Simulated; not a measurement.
System: ZnS (P3m1, No. 156, 40 atoms in the cell; start mp-557418; a measured phase of this formula has another space group). Method: PBEsol (plane waves, PAW).

Settings: plane-wave cutoff 520 eV, 12×12×1 k mesh (along the axes of the cell as run), Fermi–Dirac smearing 0.01 eV, scalar-relativistic PAW data made under PBE.

Cell (relaxed at this level):

```yaml
crystal:
  lattice:
    - [3.78574, 0.00000, 0.00000]
    - [-1.89287, 3.27855, 0.00000]
    - [0.00000, 0.00000, 61.91544]
  atoms:
    - { symbol: Zn, position: [0.00000, 0.00000, 0.55005] }
    - { symbol: Zn, position: [0.33333, 0.66667, 0.70004] }
    - { symbol: Zn, position: [0.33333, 0.66667, 0.19992] }
    - { symbol: Zn, position: [0.66667, 0.33333, 0.39996] }
    - { symbol: Zn, position: [0.66667, 0.33333, 0.90002] }
    - { symbol: Zn, position: [0.00000, 0.00000, 0.85006] }
    - { symbol: Zn, position: [0.33333, 0.66667, 0.94998] }
    - { symbol: Zn, position: [0.66667, 0.33333, 0.75007] }
    - { symbol: Zn, position: [0.66667, 0.33333, 0.10000] }
    - { symbol: Zn, position: [0.00000, 0.00000, 0.65010] }
    - { symbol: Zn, position: [0.33333, 0.66667, 0.80011] }
    - { symbol: Zn, position: [0.66667, 0.33333, 0.60006] }
    - { symbol: Zn, position: [0.00000, 0.00000, 0.00001] }
    - { symbol: Zn, position: [0.00000, 0.00000, 0.45000] }
    - { symbol: Zn, position: [0.33333, 0.66667, 0.05005] }
    - { symbol: Zn, position: [0.00000, 0.00000, 0.14996] }
    - { symbol: Zn, position: [0.33333, 0.66667, 0.29999] }
    - { symbol: Zn, position: [0.00000, 0.00000, 0.34993] }
    - { symbol: Zn, position: [0.66667, 0.33333, 0.24995] }
    - { symbol: Zn, position: [0.33333, 0.66667, 0.50001] }
    - { symbol: S, position: [0.33333, 0.66667, 0.33744] }
    - { symbol: S, position: [0.00000, 0.00000, 0.58749] }
    - { symbol: S, position: [0.33333, 0.66667, 0.83756] }
    - { symbol: S, position: [0.00000, 0.00000, 0.03754] }
    - { symbol: S, position: [0.33333, 0.66667, 0.73750] }
    - { symbol: S, position: [0.33333, 0.66667, 0.08750] }
    - { symbol: S, position: [0.66667, 0.33333, 0.28747] }
    - { symbol: S, position: [0.66667, 0.33333, 0.43748] }
    - { symbol: S, position: [0.00000, 0.00000, 0.88752] }
    - { symbol: S, position: [0.33333, 0.66667, 0.98744] }
    - { symbol: S, position: [0.66667, 0.33333, 0.63758] }
    - { symbol: S, position: [0.00000, 0.00000, 0.48744] }
    - { symbol: S, position: [0.66667, 0.33333, 0.93748] }
    - { symbol: S, position: [0.33333, 0.66667, 0.23738] }
    - { symbol: S, position: [0.00000, 0.00000, 0.38739] }
    - { symbol: S, position: [0.66667, 0.33333, 0.78760] }
    - { symbol: S, position: [0.00000, 0.00000, 0.18742] }
    - { symbol: S, position: [0.33333, 0.66667, 0.53753] }
    - { symbol: S, position: [0.66667, 0.33333, 0.13746] }
    - { symbol: S, position: [0.00000, 0.00000, 0.68755] }
```

### Question
Estimate the band gap that the calculation returns.

### Answer

- band gap = 2.11 eV (on the SCF k mesh)

Note: the relaxation could not lower the start's symmetry, so the cell can be a saddle point above a distorted one.

The computed numbers hold no vibrational or temperature effects.

A start named mp-… is a Materials Project structure, which need not be a measured phase.
